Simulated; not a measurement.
Worked example: self-consistent single point of LiAu3 (I4/mmm, 4 atoms in the cell) in the unnamed code.

Level of theory: LDA (PW92), PAW files made with PBE (plane waves; the unnamed code).

```
LiAu3
1.0
   -1.98439     1.98439     4.17387
    1.98439    -1.98439     4.17387
    1.98439     1.98439    -4.17387
Li Au
1 3
Cartesian
  0.00000   0.00000   0.00000
  0.00000   1.98439   2.08693
  1.98439   0.00000   2.08693
  0.00000   0.00000   4.17387
```

Reference input (self-consistent single point, DFT, PBEsol, plane waves, PAW files made with PBE): kpoints.mp_grid.grid = 10 10 10; hamiltonian.xc = pbesol; hamiltonian.pseudopotentials = {kind: paw} (the program's default PAW files); scf.occupations.method = fermi_dirac; scf.occupations.width = 0.1 eV. This run's input differs from it in these lines:

Unnamed-code input:
```diff
@@ -14,3 +14,3 @@
 hamiltonian:
-  xc: pbesol
+  xc: lda
   pseudopotentials: { paw: { folder: ./paw }, kind: paw }
```

Output, abridged:

```
SCF iter   1: F=—  HF=-38804.294715 eV  |F-HF|=—  |Δ(HF+E_count)|=         —  Δρ=8.93e-2  dr2=7.23e0  ethr=3.10e-3  ⟨swp⟩=5.5  Hψ=12283  notcnv=0  defer=7
all-band conjugate gradients solve this SCF's bands
preconditioner: auto → Kerker (q_TF=auto, 2.687 Å⁻¹)
SCF iter   2: F=—  HF=-38802.661867 eV  |F-HF|=—  |Δ(HF+E_count)|=    1.63e0  Δρ=3.64e-2  dr2=1.31e0  ethr=3.10e-3  ⟨swp⟩=2.2  Hψ=6706  notcnv=0  defer=50
   [... lines left out ...]
SCF iter   6: F=—  HF=-38802.213098 eV  |F-HF|=—  |Δ(HF+E_count)|=   8.50e-4  Δρ=5.80e-4  dr2=1.99e-4  ethr=5.70e-6  ⟨swp⟩=2.1  Hψ=5261  notcnv=0  defer=58
SCF iter   7: F=—  HF=-38802.213066 eV  |F-HF|=—  |Δ(HF+E_count)|=   3.13e-5  Δρ=1.24e-4  dr2=1.15e-5  ethr=3.32e-7  ⟨swp⟩=2.0  Hψ=5474  notcnv=0  defer=58
SCF iter   8: F=—  HF=-38802.213069 eV  |F-HF|=—  |Δ(HF+E_count)|=   2.61e-6  Δρ=2.34e-5  dr2=4.45e-7  ethr=1.91e-8  ⟨swp⟩=2.1  Hψ=5180  notcnv=0  defer=58
SCF iter   9: F=-38802.213069 eV  HF=-38802.213069 eV  |F-HF|=1.46e-8  |Δ(HF+E_count)|=   4.88e-8  Δρ=6.04e-6  dr2=2.59e-8  ethr=1.67e-10  ⟨swp⟩=7.5  Hψ=14703  notcnv=0
SCF 1 converged in 9 iterations: F = -38802.213069 eV  dr2 = 2.59e-8
Free energy (F): -38802.213069 eV
Internal energy: -38802.184205 eV  (E = F + TS)
E sigma→0 (E₀):  -38802.198637 eV
Entropy (-TS):   -0.028864 eV (-7.216 meV/atom)
Fermi energy:    15.912023 eV
--- Forces (eV/Å), atoms counted from 1 ---
  atom   1  Li    -0.00000000     0.00000000     0.00000000
   [... zero for the other atoms too ...]
--- Stress (GPa, compression-positive) ---
       -7.060885      -0.000000       0.000000
       -0.000000      -7.060885      -0.000000
        0.000000       0.000000      -7.261772
  P = ⅓ Tr σ = -7.1278 GPa (-71.278 kbar)
  The stress holds the Pulay correction. Without it, at fixed plane waves, as pw.x and ABINIT print it: P = -7.1646 GPa
```

The run converged in 9 iterations. Against the reference run the pressure goes from -3.32 to -7.13 GPa.

The starting cell comes from a database of computed structures (which also holds hypothetical and non-ambient phases and stackings), without a prior relaxation at this level. With a pressure of about -7 GPa the cell is away from its equilibrium volume at this level. The unnamed code's pressure includes its estimate of the finite-basis (Pulay) stress.
